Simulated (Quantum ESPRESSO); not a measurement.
Input and output of a self-consistent single point for ScAu4 (I4/m, 5 atoms in the cell) (Quantum ESPRESSO)

Computed with LDA (PZ), GBRV 1.5 ultrasoft (LDA) pseudopotentials (plane waves; Quantum ESPRESSO).

The input file:

```fortran
&CONTROL
    calculation = 'scf'
    prefix = 'scau4'
    outdir = './tmp/'
    pseudo_dir = './'
    tprnfor = .true.
    tstress = .true.
/
&SYSTEM
    ibrav = 7
    celldm(1) = 12.365169673
    celldm(3) = 0.61517879330
    nat = 5
    ntyp = 2
    ecutwfc = 50
    ecutrho = 400
    occupations = 'smearing'
    smearing = 'gauss'
    degauss = 0.019992
/
&ELECTRONS
    conv_thr = 1.0d-10
    mixing_beta = 0.3
/
ATOMIC_SPECIES
Sc    44.9559  sc_lda_v1.uspp.F.UPF
Au   196.9666  au_lda_v1.uspp.F.UPF
ATOMIC_POSITIONS {bohr}
Sc    0.000000000    0.000000000    0.000000000
Au   -3.674681124    1.265575116    3.803395079
Au   -2.507903713    4.917009721    0.000000000
Au   -7.448159953    2.507903713    0.000000000
Au    1.265575116    3.674681124    3.803395079
K_POINTS {automatic}
6 6 6  0 0 0
```

The program printed (abridged):

```
     G-vector sticks info
     --------------------
     sticks:   dense  smooth     PW     G-vecs:    dense   smooth      PW
     Sum        2869    1423    469                78689    27769    5201

     bravais-lattice index     =            7
     lattice parameter (alat)  =      12.3652  a.u.
     unit-cell volume          =     581.5293 (a.u.)^3
     number of atoms/cell      =            5
     number of atomic types    =            2
     number of electrons       =        55.00
     number of Kohn-Sham states=           34
     kinetic-energy cutoff     =      50.0000  Ry
     charge density cutoff     =     400.0000  Ry
     scf convergence threshold =      1.0E-10
     mixing beta               =       0.3000
     number of iterations used =            8  plain     mixing
     Exchange-correlation= SLA  PZ   NOGX NOGC
                           (   1   1   0   0   0   0   0)

     crystal axes: (cart. coord. in units of alat)
               a(1) = (   0.500000  -0.500000   0.307589 )
               a(2) = (   0.500000   0.500000   0.307589 )
               a(3) = (  -0.500000  -0.500000   0.307589 )

     reciprocal axes: (cart. coord. in units 2 pi/alat)
               b(1) = (  1.000000 -1.000000  0.000000 )
               b(2) = (  0.000000  1.000000  1.625544 )
               b(3) = ( -1.000000  0.000000  1.625544 )

     ./sc_lda_v1.uspp.F.UPF
     Pseudo is Ultrasoft + core correction, Zval = 11.0
     Using radial grid of  849 points,  6 beta functions with:
     Q(r) pseudized with  6 coefficients,  rinner =    1.200   1.200   1.200
                                                       1.200   1.200

     ./au_lda_v1.uspp.F.UPF
     Pseudo is Ultrasoft + core correction, Zval = 11.0
     Using radial grid of  985 points,  7 beta functions with:
     Q(r) pseudized with  6 coefficients,  rinner =    1.900   1.900   1.900
                                                       1.900   1.900   1.900
                                                       1.900

     atomic species   valence    mass     pseudopotential
     Sc               11.00    44.95590     Sc( 1.00)
     Au               11.00   196.96660     Au( 1.00)

      8 Sym. Ops., with inversion, found

   Cartesian axes

     site n.     atom                  positions (alat units)
         1        Sc     tau(   1) = (   0.0000000   0.0000000   0.0000000  )
         2        Au     tau(   2) = (  -0.2971800   0.1023500   0.3075894  )
         3        Au     tau(   3) = (  -0.2028200   0.3976500   0.0000000  )
         4        Au     tau(   4) = (  -0.6023500   0.2028200   0.0000000  )
         5        Au     tau(   5) = (   0.1023500   0.2971800   0.3075894  )

     number of k points=    36  Gaussian smearing, width (Ry)=  0.0200
                       cart. coord. in units 2pi/alat
        k(    1) = (   0.0000000   0.0000000   0.0000000), wk =   0.0092593
        k(    2) = (  -0.1666667   0.0000000   0.2709239), wk =   0.0740741
        k(    3) = (  -0.3333333   0.0000000   0.5418479), wk =   0.0740741
   [... 33 lines left out ...]

     Dense  grid:    78689 G-vectors     FFT dimensions: (  64,  64,  64)

     Smooth grid:    27769 G-vectors     FFT dimensions: (  45,  45,  45)

     Initial potential from superposition of free atoms

     starting charge      54.9976, renormalised to      55.0000

     Self-consistent Calculation

     iteration #  1     ecut=    50.00 Ry     beta= 0.30
     Davidson diagonalization with overlap
     ethr =  1.00E-02,  avg # of iterations =  2.0

     total energy              =    -553.93119833 Ry
     estimated scf accuracy    <       1.06305814 Ry

     iteration #  2     ecut=    50.00 Ry     beta= 0.30
     Davidson diagonalization with overlap
     ethr =  1.93E-03,  avg # of iterations =  2.1

     total energy              =    -554.18417244 Ry
     estimated scf accuracy    <       0.20551460 Ry

     iteration #  3     ecut=    50.00 Ry     beta= 0.30
     Davidson diagonalization with overlap
     ethr =  3.74E-04,  avg # of iterations =  1.9

     total energy              =    -554.19151142 Ry
     estimated scf accuracy    <       0.02630567 Ry

   [... 11 blocks of this kind left out ...]

     iteration # 15     ecut=    50.00 Ry     beta= 0.30
     Davidson diagonalization with overlap
     ethr =  9.69E-13,  avg # of iterations =  2.6

     total energy              =    -554.20010961 Ry
     estimated scf accuracy    <          1.6E-10 Ry

     iteration # 16     ecut=    50.00 Ry     beta= 0.30
     Davidson diagonalization with overlap
     ethr =  2.86E-13,  avg # of iterations =  2.2

     End of self-consistent calculation

          k = 0.0000 0.0000 0.0000 (  3477 PWs)   bands (ev):

   -34.2050 -13.1455 -13.1455 -13.0957   5.5094   8.9261   8.9261   9.2288
     9.2553   9.3937   9.5036   9.5036   9.5841   9.8030   9.8030  10.1032
    10.2075  10.8466  10.8466  11.4506  11.6106  11.6106  11.6584  12.5394
    12.6975  12.9826  15.5485  16.6308  16.6359  16.6359  16.9904  16.9904
    18.8749  19.6187

          k =-0.1667 0.0000 0.2709 (  3476 PWs)   bands (ev):

   -34.2046 -13.1453 -13.1453 -13.1028   5.9497   8.7178   8.8633   8.9823
     9.1733   9.2902   9.3469   9.5674   9.7840  10.0296  10.1591  10.2524
    10.4494  10.8214  10.9322  11.3635  11.3992  11.6245  11.7016  11.9248
    12.5433  13.6565  15.1249  15.9970  16.2586  16.6902  17.3426  17.6316
    19.2666  19.5743

   [... 34 blocks of this kind left out ...]

     the Fermi energy is    15.0138 ev

!    total energy              =    -554.20010961 Ry
     estimated scf accuracy    <          8.2E-11 Ry
     smearing contrib. (-TS)   =      -0.00474001 Ry
     internal energy E=F+TS    =    -554.19536961 Ry

     The total energy is F=E-TS. E is the sum of the following terms:
     one-electron contribution =      14.78913297 Ry
     hartree contribution      =      50.55262686 Ry
     xc contribution           =    -261.61204233 Ry
     ewald contribution        =    -357.92508710 Ry

     convergence has been achieved in  16 iterations

     Forces acting on atoms (cartesian axes, Ry/au):

     atom    1 type  1   force =     0.00000000    0.00000000    0.00000000
     atom    2 type  2   force =    -0.00060992   -0.00069814    0.00000000
     atom    3 type  2   force =     0.00060992    0.00069814    0.00000000
     atom    4 type  2   force =     0.00069814   -0.00060992   -0.00000000
     atom    5 type  2   force =    -0.00069814    0.00060992    0.00000000

     Total force =     0.001854     Total SCF correction =     0.000026

          total   stress  (Ry/bohr**3)                   (kbar)     P=      -48.38
  -0.00033083   0.00000000  -0.00000000          -48.67        0.00       -0.00
  -0.00000000  -0.00033083   0.00000000           -0.00      -48.67        0.00
  -0.00000000   0.00000000  -0.00032506           -0.00        0.00      -47.82

   JOB DONE.
```

The run converged in 16 iterations.

The starting cell comes from a database of computed structures (which also holds hypothetical and non-ambient phases and stackings), without a prior relaxation at this level. Its lattice was rescaled by a random factor within 2.5 % of one. With a pressure of about -5 GPa the cell is away from its equilibrium volume at this level.

Cost on one core of a shared machine: roughly 3 min.
